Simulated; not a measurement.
Functionals compared on O on the 1x1 (101) surface of tetragonal ZrO2 (a metastable polymorph) (cut with top plane O), one in a 2x1 cell, started at the site 'top Zr', in the program (plane waves, PAW). The structure was relaxed with PBE; the other rows are single points on it, each with its references at the same level. Cutoff 420 eV (500 eV for r2SCAN). The points keep PBE's geometry, so the relaxation of a polaron and the settling of charge on one site are left out. HSE06 used the coarser mesh 2x3x1.

Slab: 37 atoms, 7.6 Å thick at the start under the adsorbate (thin: gaps and levels are the slab's own); k 3x3x1, smearing 0.01 eV, dipole-corrected; 16 atoms held, the rest relaxed; symmetry of the start imposed; spin-polarised, ending with about 2.0 μB a cell; orders that need a larger cell were not tried, no spin-orbit, no U, no dispersion correction. These notes are the PBE run's. RPBE: The program's check for a lower electronic state was not made. r2SCAN: The program's check for a lower electronic state was not made. HSE06: The program's check for a lower electronic state was not made. Adsorption energies are against ½ O2(g). A negative adsorption energy means that the adsorbate is more stable on the surface than in its reference.

```csv
functional,adsorption energy (eV),magnetic moment of the cell (μB)
PBE,2.00,2.00
RPBE,[?],2.00
r2SCAN,1.86,2.00
HSE06,2.13,2.00
```

### Question
What belongs in the gaps?

### Answer

- RPBE, adsorption energy (eV): 2.06

The program is a code for electronic structure.
